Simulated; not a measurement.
Given:

End structure of the (115) surface of germanium, unpaired: 0 pairs of surface atoms bonded, H on every dangling bond (bottom of the slab: unlike the top, 2 pairs of surface atoms bonded, H on every dangling bond left, free):

```
CELL_PARAMETERS angstrom
      8.14587     0.00000     0.00000
      2.03647    10.58180     0.00000
      0.00000     0.00000    29.50000
ATOMIC_POSITIONS crystal
  Ge 0.09265 0.00465 0.32963
  Ge 0.40426 0.00231 0.32968
  Ge 0.43718 0.21681 0.35326
  Ge 0.95396 0.21933 0.35363
  Ge 0.18548 0.63578 0.36687
  Ge 0.49829 0.63289 0.36712
  Ge 0.52257 0.85077 0.38997
  Ge 0.05075 0.85282 0.38966
  Ge 0.18387 0.26893 0.40089
  Ge 0.68595 0.25234 0.39733
  Ge 0.62649 0.47768 0.42606
  Ge 0.13115 0.48850 0.42753
  Ge 0.27559 0.89562 0.44049
  Ge 0.77869 0.88428 0.43367
  Ge 0.72312 0.10768 0.46389
  Ge 0.22063 0.11797 0.46565
  Ge 0.37037 0.51852 0.47424
  Ge 0.87037 0.51852 0.47424
  Ge 0.81481 0.74074 0.50242
  Ge 0.31481 0.74074 0.50242
  Ge 0.46296 0.14815 0.51182
  Ge 0.96296 0.14815 0.51182
  Ge 0.90741 0.37037 0.54000
  Ge 0.40741 0.37037 0.54000
  Ge 0.55486 0.77793 0.54928
  Ge 0.05626 0.77665 0.54933
  Ge 0.99370 0.99927 0.57712
  Ge 0.49389 0.99979 0.57723
  Ge 0.64734 0.40891 0.58650
  Ge 0.14852 0.40745 0.58663
  Ge 0.08934 0.62880 0.61486
  Ge 0.59126 0.62985 0.61476
  Ge 0.73414 0.03701 0.62387
  Ge 0.23379 0.03662 0.62375
  Ge 0.22188 0.25576 0.64941
  Ge 0.72436 0.25667 0.64908
  Ge 0.83021 0.66869 0.66090
  Ge 0.33039 0.66844 0.66019
  Ge 0.31370 0.88683 0.68655
  Ge 0.81420 0.88753 0.68683
  H  0.03651 0.96799 0.28187
  H  0.47785 0.96568 0.28182
  H  0.41468 0.30713 0.31150
  H  0.93102 0.31011 0.31202
  H  0.13003 0.59819 0.31911
  H  0.56745 0.59994 0.31850
  H  0.12856 0.29139 0.69463
  H  0.40693 0.26157 0.65933
  H  0.62826 0.29283 0.69383
  H  0.90893 0.26152 0.66002
  H  0.85394 0.57742 0.70231
  H  0.35469 0.57659 0.70145
  H  0.21858 0.92072 0.73157
  H  0.49709 0.89692 0.69665
  H  0.71748 0.92154 0.73160
  H  0.99704 0.89819 0.69741
```

Slab: 56 atoms, 13.5 Å thick at the start with caps and adatoms (thin: gaps and levels are the slab's own); k 4x3x1, smearing 0.025 eV, dipole-corrected; single point; no symmetry held, on the structure that PBE left; no spin, no spin-orbit, no U. It is one candidate, not shown to be the stable structure of the face.

What is the computed highest filled level below the top vacuum level (unnamed code with r2SCAN, at the PBE geometry)?

4.91 eV

Estimate the gap of the slab on its k-mesh that r2SCAN, at the PBE geometry returns for this input.

1.19 eV
